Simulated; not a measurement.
A structure of PtS2 on PtS2 on PtS2 on PtS2 (PtS2 octahedral (1T); facing atoms over hollows or bridges) off equilibrium:

```
CELL_PARAMETERS angstrom
      3.54132     0.00000     0.00000
     -1.77066     3.06688     0.00000
      0.00000     0.00000    37.14000
ATOMIC_POSITIONS crystal
  S  0.66667 0.33333 0.24233
  Pt 0.00000 0.00000 0.27544
  S  0.33333 0.66667 0.30856
  S  0.66667 0.33333 0.39203
  Pt 0.33333 0.66667 0.42515
  S  0.00000 0.00000 0.45827
  S  0.66667 0.33333 0.54173
  Pt 0.00000 0.00000 0.57485
  S  0.33333 0.66667 0.60797
  S  0.66667 0.33333 0.69144
  Pt 0.33333 0.66667 0.72456
  S  0.00000 0.00000 0.75767
```

Calculation: PBE+D3(BJ) (plane waves to 420 eV, PAW). Scalar-relativistic, without spin–orbit coupling. Its k-point mesh 9×9×1, Fermi–Dirac width 0.01 eV. A dipole correction is on.

What forces act on the atoms (eV/Å, in the order given)?


```tsv
atom	Fx	Fy	Fz
S1	0.000	0.000	-0.160
Pt2	0.000	0.000	0.119
S3	0.000	0.000	0.176
S4	0.000	0.000	-0.199
Pt5	0.000	0.000	0.029
S6	0.000	0.000	0.175
S7	0.000	0.000	-0.201
Pt8	0.000	0.000	0.024
S9	0.000	0.000	0.173
S10	0.000	0.000	-0.196
Pt11	0.000	0.000	-0.092
S12	0.000	0.000	0.154
```
